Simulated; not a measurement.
Cl on the 1x1 (0001) surface of hexagonal WC (cut with top plane W), one in a 2x1 cell, energies for each (14.8 Å²). Energies are against ½ Cl2(g), without zero-point or thermal terms; each row is named by its start.

These are PBE (plane waves to 420 eV, PAW) values and carry that method's errors.

Slab: 15 atoms, 8.4 Å thick at the start under the adsorbate (thin: gaps and levels are the slab's own); k 6x12x1, smearing 0.1 eV, dipole-corrected; 6 atoms held, the rest relaxed; each run with such symmetry as its start has; no spin, no spin-orbit, no U, no dispersion correction.

A negative adsorption energy means that the adsorbate is more stable on the surface than in its reference. Heights count from the host atoms within 0.3 Å of the top one.

| starting site | E_ads (eV) | height (Å) | nearest host atom (Å) | bonded to | Δ work function (eV) | lateral drift (Å) |
|---|---|---|---|---|---|---|
| top W | -2.26 | 1.92 | W 2.50 | 3 W | -0.43 | 1.6 |
| over C at depth 1.4 Å | -2.38 | 1.81 | W 2.49 | 3 W | -1.41 | 0.0 |
| hollow W-W-W | -2.26 | 1.92 | W 2.51 | 3 W | -0.43 | 0.1 |
| bridge W-W (span 2.9 Å) | -2.38 | 1.81 | W 2.49 | 3 W | -1.41 | 0.9 |
